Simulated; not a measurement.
Worked example: self-consistent single point of MgSe (F-43m, 2 atoms in the cell) in the unnamed code

Level of theory: LDA (PW92), default PAW files made with PBE (plane waves; the unnamed code).

Input as run:

Unnamed-code input:
```yaml
# MgSe
crystal:
  lattice:
    - [0.00000000, 2.95408500, 2.95408500]
    - [2.95408500, 0.00000000, 2.95408500]
    - [2.95408500, 2.95408500, 0.00000000]
  atoms:
    - { symbol: Mg, position_ang: [0.00000000, 0.00000000, 0.00000000] }
    - { symbol: Se, position_ang: [1.47704250, 1.47704250, 1.47704250] }
basis:
  ecutwfc: 420.0
kpoints:
  mp_grid: { grid: [7, 7, 7] }
hamiltonian:
  xc: lda
  pseudopotentials: { kind: paw }
scf:
  occupations: { method: fermi_dirac, width: 0.05 }
output:
  forces: true
  eigenvalues: true
  stress: true
```

Log, with long lists cut:

```
WARN dft: RAYON_NUM_THREADS=1 ignored (pool sized by the plan → 1); use --threads N
Pseudopotentials: kind: paw
Pseudopotential: Mg, paw, valence charge 10
Pseudopotential: Se, paw, valence charge 16
Crystal: 2 atoms, lattice volume = 51.558 Å³
Basis set: ecut = 420 eV, 965 PW (Γ)
Bands: 17, of which v1, the nominal top of the filled ones, is band 13 counted from 1 (12 counted from 0)
Symmetry: 24 space group operations
Space group: F-43m (ITA 216), of the structure as read, at distance tolerance 3.7e-5 Å
k-points: 20 of 343 (time reversal used)
PAW frozen core: Mg, regenerated for the run's functional, and the local potential with it
PAW frozen core: Se, regenerated for the run's functional, and the local potential with it
Initial density: superposition of atomic densities (neutral atoms: chi_scale 0, normalization atom), corrected by the library's trained network
Initial wavefunctions: pseudopotential atomic-orbital guess
Eigensolver: davidson
Functional: x = slater, c = lda
SCF iter   1: F=—  HF=-7287.338944 eV  |F-HF|=—  |Δ(HF+E_count)|=         —  Δρ=5.27e-3  dr2=5.87e-3  ethr=1.77e-3  ⟨swp⟩=6.0  Hψ=1658  notcnv=0
all-band conjugate gradients solve this SCF's bands
preconditioner: auto → none
SCF iter   2: F=—  HF=-7287.334567 eV  |F-HF|=—  |Δ(HF+E_count)|=   4.38e-3  Δρ=2.17e-3  dr2=1.10e-3  ethr=2.26e-5  ⟨swp⟩=2.0  Hψ=827  notcnv=0
SCF iter   3: F=—  HF=-7287.334152 eV  |F-HF|=—  |Δ(HF+E_count)|=   4.15e-4  Δρ=3.52e-4  dr2=3.31e-5  ethr=4.22e-6  ⟨swp⟩=2.0  Hψ=520  notcnv=0
SCF iter   4: F=—  HF=-7287.334146 eV  |F-HF|=—  |Δ(HF+E_count)|=   5.78e-6  Δρ=8.29e-5  dr2=7.83e-6  ethr=1.27e-7  ⟨swp⟩=2.0  Hψ=580  notcnv=0
iter 5 did not close the SCF: its close was put off for the readings that it lacked (scf_convergence_deferred on its scf_iter line)
SCF iter   5: F=-7287.334142 eV  HF=-7287.334142 eV  |F-HF|=3.62e-8  |Δ(HF+E_count)|=   4.59e-6  Δρ=1.42e-5  dr2=8.39e-8  ethr=3.01e-8  ⟨swp⟩=2.0  Hψ=580  notcnv=0
SCF iter   6: F=-7287.334142 eV  HF=-7287.334142 eV  |F-HF|=5.46e-9  |Δ(HF+E_count)|=   1.84e-8  Δρ=3.07e-6  dr2=2.27e-9  ethr=3.23e-10  ⟨swp⟩=2.4  Hψ=1246  notcnv=0
SCF 1 converged in 6 iterations: F = -7287.334142 eV  dr2 = 2.27e-9
SCF converged after 6 iterations
Free energy (F): -7287.334142 eV
Harris-Foulkes:  -7287.334142 eV  (|F-HF|=5.46e-9)
Internal energy: -7287.334142 eV  (E = F + TS)
E sigma→0 (E₀):  -7287.334142 eV
Fermi energy:    5.383100 eV
--- Per-component energies (eV) ---
  E_band       = -775.636660
  E_kinetic    = 196.867265
  E_local      = -4392.524504  (includes V_loc(G=0)·N_el)
  E_nonlocal   = -493.854554
  E_hartree    = 1932.459158
  E_xc         = -133.257527
  E_vxc        = -137.072184  (∫ρ·V_xc dr)
  E_paw        = -2097.621955  (= ΣΔE_a)
  E_vpaw       = 186.031062  (= ΣTr[D̂ρ^β])
  E_aug_tail   = -0.000600  (compensation charges beyond the density's cutoff)
  E_ewald      = -2301.769267
  E_core_change = 2.367842  (= ΣΔE_core)
  E_smearing   = -0.000000  (= −TS)
  E_closure    = 0.000000  (closes the sum)
  Σ components = -7287.334142   (vs F -7287.334142, Δ=0.00e0)
--- Forces (eV/Å), atoms counted from 1 ---
  atom   1  Mg     0.00000000     0.00000000     0.00000000
  atom   2  Se    -0.00000000     0.00000000     0.00000000
  max |Σ_I F_I| component: 1.94e-16 eV/Å
--- Stress (GPa, compression-positive) ---
       -0.910226       0.000000       0.000000
       -0.000000      -0.910226       0.000000
       -0.000000       0.000000      -0.910226
  P = ⅓ Tr σ = -0.9102 GPa (-9.102 kbar)
  The stress holds the Pulay correction. Without it, at fixed plane waves, as pw.x and ABINIT print it: P = -0.9258 GPa
--- Band table (eV; the first three rows and the last of 20) ---
  k-point 0: bands = ["-69.5232", "-41.6408", "-41.6408", "-41.6408", "-41.6361", "-41.6361", "-36.9498", "-36.9498", "-36.9498", "-7.6431", "4.0967", "4.0967", "4.0967", "6.5621", "11.1474", "11.1474", "11.1474"]
  k-point 1: bands = ["-69.5232", "-41.6408", "-41.6408", "-41.6408", "-41.6361", "-41.6361", "-36.9502", "-36.9499", "-36.9499", "-7.5448", "3.0986", "4.0171", "4.0171", "7.4921", "10.9511", "11.3626", "11.3626"]
  k-point 2: bands = ["-69.5231", "-41.6407", "-41.6407", "-41.6406", "-41.6361", "-41.6361", "-36.9510", "-36.9500", "-36.9500", "-7.3061", "1.7292", "3.8542", "3.8542", "8.2189", "11.3323", "11.3323", "11.3957"]
  k-point 19: bands = ["-69.5231", "-41.6406", "-41.6405", "-41.6404", "-41.6362", "-41.6361", "-36.9516", "-36.9509", "-36.9505", "-6.8785", "1.4918", "2.0525", "2.9197", "8.9695", "10.7628", "11.9672", "12.2759"]
```

The run converged in 6 iterations.

The starting cell comes from a database of computed structures (which also holds hypothetical and non-ambient phases and stackings), without a prior relaxation at this level. Its lattice was rescaled by up to half a per cent. The unnamed code's pressure includes its estimate of the finite-basis (Pulay) stress.
